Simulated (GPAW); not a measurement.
A self-consistent single point of Na2S (Fm-3m, 3 atoms in the cell) with GPAW.

Method: LDA (Perdew-Wang 92), GPAW PAW datasets LDA (gpaw-data 1.0.1) (plane waves; GPAW 25.7.0).

```xyz
3
Lattice="0.0000 3.2492 3.2492 3.2492 0.0000 3.2492 3.2492 3.2492 0.0000" Properties=species:S:1:pos:R:3 pbc="T T T"
Na     1.6246     1.6246     1.6246
Na     4.8737     4.8737     4.8737
S      0.0000     0.0000     0.0000
```

Reference input (self-consistent single point, DFT PBE, plane waves, GPAW PAW datasets PBE (gpaw-data 1.0.1)): mode = pw; ecut = 850 eV; xc = PBE; kpts = 5 5 5; mesh shift (steps) = 0 0 0; occupations.name = fixed-uniform; nbands = -6; convergence.density = 1e-05 e/electron; convergence.bands = -4; symmetry.symmorphic = false; symmetry.tolerance = 0.0005; maxiter = 150. This run's input differs from it in these lines:

```diff
@@ -14,3 +14,3 @@
 calc = GPAW(mode={'name': 'pw', 'ecut': 850},
-            xc='PBE',
+            xc='LDA',
             kpts=(5, 5, 5),
```

Its files differ too (potentials: GPAW PAW datasets LDA (gpaw-data 1.0.1)).

The program printed (abridged):

```
     iter     time        total  log10-change:
                         energy   eigst   dens
iter:   1 --:--:--   -11.374114   +0.24
iter:   2 --:--:--   -11.280973   -0.80  -1.15
iter:   3 --:--:--   -10.964277   -1.75  -1.19
iter:   4 --:--:--   -10.939080   -2.46  -1.44
iter:   5 --:--:--   -10.929709   -3.13  -1.63
iter:   6 --:--:--   -10.928982   -4.28  -2.67
iter:   7 --:--:--   -10.931402c  -4.11  -2.87
iter:   8 --:--:--   -10.928916c  -4.58  -2.35
iter:   9 --:--:--   -10.928917c  -6.03  -3.59
iter:  10 --:--:--   -10.928914c  -6.88  -3.66
iter:  11 --:--:--   -10.928915c  -8.04c -3.73
iter:  12 --:--:--   -10.928913c  -7.04  -3.73
iter:  13 --:--:--   -10.928902c  -6.47  -3.74
iter:  14 --:--:--   -10.928892c  -6.45  -3.77
iter:  15 --:--:--   -10.928892c  -7.73c -4.15
iter:  16 --:--:--   -10.928892c  -8.28c -4.27
iter:  17 --:--:--   -10.928892c  -8.54c -4.37
iter:  18 --:--:--   -10.928892c  -9.30c -5.42c
Converged after 18 iterations.

Dipole moment: (0.000000, 0.000000, 0.000000) |e|*Ang

Energy contributions relative to reference atoms: (reference = -19622.001032)

Kinetic:        +10.914964
Potential:      -10.376680
External:        +0.000000
XC:             -11.492905
Entropy (-ST):   +0.000000
Local:           +0.025729
SIC:             +0.000000
--------------------------
Free energy:    -10.928892
Extrapolated:   -10.928892

Showing only first 2 kpts
 Kpt  Band  Eigenvalues  Occupancy
  0     8      0.10886    2.00000
  0     9      0.10886    2.00000
  0    10      2.41542    0.00000
  0    11      7.68782    0.00000

  1     8     -0.07122    2.00000
  1     9     -0.07122    2.00000
  1    10      3.72530    0.00000
  1    11      6.93759    0.00000

Fermi level: 1.26214

Gap: 2.307 eV
Transition (v -> c):
   [... lines left out ...]
No difference between direct/indirect transitions
Energy (eV): -10.928892

Forces in eV/Ang:
  0 Na   -0.00000    0.00000   -0.00000
  1 Na    0.00000    0.00000   -0.00000
  2 S     0.00000    0.00000   -0.00000

Stress tensor:
     0.009321     0.000000     0.000000
     0.000000     0.009321     0.000000
     0.000000     0.000000     0.009321
Stress (GPa, Voigt): [1.4934 1.4934 1.4934 0.     0.     0.    ]
```

The run converged in 18 iterations. GPAW prints stress with tension positive. Against the reference run the pressure goes from 0.94 to -1.49 GPa and the gap on the mesh goes from 2.562 to 2.307 eV.

The starting cell comes from a database of computed structures (which also holds hypothetical and non-ambient phases and stackings), without a prior relaxation at this level.
